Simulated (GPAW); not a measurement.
GPAW run on Si2Mo (P1, 3 atoms in the cell): self-consistent single point

Level of theory: PBE, GPAW PAW datasets PBE (gpaw-data 1.0.1) (plane waves; GPAW 25.7.0).

This input was run:

```python
from ase import Atoms
from ase.units import GPa
from gpaw import GPAW

atoms = Atoms(['Si', 'Si', 'Mo'],
              cell=[[-1.602130, 1.602130, 3.908095],
                    [1.602130, -1.602130, 3.908095],
                    [1.602130, 1.602130, -3.908095]],
              scaled_positions=[[0.663601, 0.661396, -0.000067],
                                [0.337876, 0.332339, -0.004021],
                                [-0.001477, 0.006264, 0.004089]],
              pbc=True)

calc = GPAW(mode={'name': 'pw', 'ecut': 550},
            xc='PBE',
            kpts={'size': (6, 6, 8), 'gamma': True},
            occupations={'name': 'methfessel-paxton', 'width': 0.05, 'order': 0},
            nbands=-9,
            convergence={'density': 1e-05},
            symmetry={'symmorphic': False, 'tolerance': 0.0005},
            maxiter=120)

atoms.calc = calc

energy = atoms.get_potential_energy()
print('Energy (eV):', round(energy, 6))
forces = atoms.get_forces()
print('Forces (eV/Ang):')
print(forces.round(5))
stress = atoms.get_stress()
print('Stress (GPa, Voigt):', (stress / GPa).round(4))
```

Output (repeated stretches shortened):

```
Input parameters:
  convergence: {density: 1e-05}
  kpts: {gamma: True,
         size: (6, 6, 8)}
  maxiter: 120
  mode: {ecut: 550,
         name: pw}
  nbands: -9
  occupations: {name: methfessel-paxton,
                order: 0,
                width: 0.05}
  symmetry: {symmorphic: False,
             tolerance: 0.0005}
  xc: PBE

species:
  Si:
    name: Silicon
    Z: 14.0
    valence: 4
    core: 10
    charge: 0.0
    file: Si.PBE.gz

    # Using partial waves for Si as LCAO basis

  Mo:
    name: Molybdenum
    Z: 42.0
    valence: 14
    core: 28
    charge: 0.0
    file: Mo.PBE.gz

    # Using partial waves for Mo as LCAO basis

Reference energy: -125906.761132  # eV

Spin-paired calculation

Convergence criteria:
 Maximum [total energy] change in last 3 cyles: 0.0005 eV / valence electron
 Maximum integral of absolute [dens]ity change: 1e-05 electrons / valence electron
 Maximum integral of absolute [eigenst]ate change: 4e-08 eV^2 / valence electron
 Maximum number of scf [iter]ations: 120

Symmetries present (total): 1
Symmetries with fractional translations: 0
288 k-points: 6 x 6 x 8 Monkhorst-Pack grid + [1/12,1/12,1/16]
148 k-points in the irreducible part of the Brillouin zone
       k-points in crystal coordinates                weights
   0:     0.00000000    0.00000000    0.00000000          1/288
   1:     0.00000000    0.00000000    0.12500000          2/288
   2:     0.00000000    0.00000000    0.25000000          2/288
   [... 7 lines left out ...]
          ...
 147:     0.50000000    0.50000000    0.50000000          1/288

Wave functions: Plane wave expansion
  Cutoff energy: 550.000 eV
  Number of coefficients (min, max): 1156, 1203
  Pulay-stress correction: 0.000000 eV/Ang^3 (de/decut=0.000000)

Occupation numbers: Methfessel-Paxton:
  width: 0.0500  # eV
  order: 0

Eigensolver

Densities:
  Coarse grid: 25*25*25 grid
  Fine grid: 50*50*50 grid
  Total Charge: 0.000000

Density mixing:
  Method: separate
  Backend: pulay
  Linear mixing parameter: 0.05
  old densities: 5
  Damping of long wavelength oscillations: 50

Hamiltonian:
  XC and Coulomb potentials evaluated on a 50*50*50 grid
  External potential:
    NoExternalPotential

XC parameters: PBE with 2 nearest neighbor stencil

Number of atoms: 3
Number of atomic orbitals: 21
Number of bands in calculation: 20
Number of valence electrons: 22
Bands to converge: occupied

Density initialized from atomic densities
  20 bands from LCAO basis set

Atomic positions and initial magnetic moments

Positions:
   0 Si    -0.003640    0.003425    5.178476    ( 0.0000,  0.0000,  0.0000)
   1 Si    -0.015313    0.002429    2.634978    ( 0.0000,  0.0000,  0.0000)
   2 Mo     0.018953   -0.005851    0.002728    ( 0.0000,  0.0000,  0.0000)

Unit cell:
           periodic     x           y           z      points  spacing
  1. axis:    yes   -1.602130    1.602130    3.908095    25     0.1186
  2. axis:    yes    1.602130   -1.602130    3.908095    25     0.1186
  3. axis:    yes    1.602130    1.602130   -3.908095    25     0.0906

  Lengths:   4.517394   4.517394   4.517394
  Angles:  138.455026 138.455026  60.206815

Effective grid spacing dv^(1/3) = 0.1369

     iter     time        total  log10-change:
                         energy   eigst   dens
iter:   1 --:--:--   -24.469368
iter:   2 --:--:--   -24.244733   -0.78  -1.11
iter:   3 --:--:--   -23.566967   -1.28  -1.14
iter:   4 --:--:--   -23.574597   -2.93  -1.29
iter:   5 --:--:--   -23.526835   -1.74  -1.35
iter:   6 --:--:--   -23.503881   -2.91  -2.04
iter:   7 --:--:--   -23.502289   -3.64  -2.20
iter:   8 --:--:--   -23.502783c  -4.20  -2.69
iter:   9 --:--:--   -23.502076c  -4.59  -2.59
iter:  10 --:--:--   -23.502079c  -5.92  -3.60
iter:  11 --:--:--   -23.502078c  -7.57c -3.74
iter:  12 --:--:--   -23.502071c  -6.37  -3.76
iter:  13 --:--:--   -23.502071c  -7.18  -3.84
iter:  14 --:--:--   -23.502070c  -7.32  -3.92
iter:  15 --:--:--   -23.502070c  -7.01  -3.94
iter:  16 --:--:--   -23.502070c  -8.01c -4.21
iter:  17 --:--:--   -23.502070c  -9.05c -4.70
iter:  18 --:--:--   -23.502070c  -8.47c -4.81
iter:  19 --:--:--   -23.502070c  -9.04c -4.89
iter:  20 --:--:--   -23.502070c  -8.80c -4.93
iter:  21 --:--:--   -23.502070c -10.20c -5.38c

Converged after 21 iterations.

Dipole moment: (-0.310853, 0.256319, -0.363115) |e|*Ang

Energy contributions relative to reference atoms: (reference = -125906.761132)

Kinetic:         +2.596819
Potential:       -2.926602
External:        +0.000000
XC:             -22.874760
Entropy (-ST):   -0.000033
Local:           -0.297509
SIC:             +0.000000
--------------------------
Free energy:    -23.502086
Extrapolated:   -23.502070

Showing only first 2 kpts
 Kpt  Band  Eigenvalues  Occupancy
  0     9      9.57215    2.00000
  0    10     12.43838    0.00000
  0    11     15.37758    0.00000
  0    12     15.41817    0.00000

  1     9     10.71291    2.00000
  1    10     10.91232    2.00000
  1    11     14.44792    0.00000
  1    12     15.35957    0.00000

Fermi level: 12.13526

No gap
No difference between direct/indirect transitions
Energy (eV): -23.50207

Forces in eV/Ang:
  0 Si    0.08166   -0.05606    0.45881
  1 Si    0.21508   -0.03540   -0.40927
  2 Mo   -0.29676    0.09147   -0.04964

Stress tensor:
    -0.022513     0.000394     0.000771
     0.000394    -0.022732     0.000277
     0.000771     0.000277    -0.035605
Stress (GPa, Voigt): [-3.6071 -3.6421 -5.7046  0.0443  0.1236  0.0632]
```

The run converged in 21 iterations. GPAW prints stress with tension positive.

The starting cell comes from a database of computed structures (which also holds hypothetical and non-ambient phases and stackings), without a prior relaxation at this level. Its atoms were displaced at random from the sites of space group no. 139. Spin polarisation is off. With a pressure of about 4 GPa the cell is away from its equilibrium volume at this level.

Cost on one core of a shared machine: roughly 70 s.
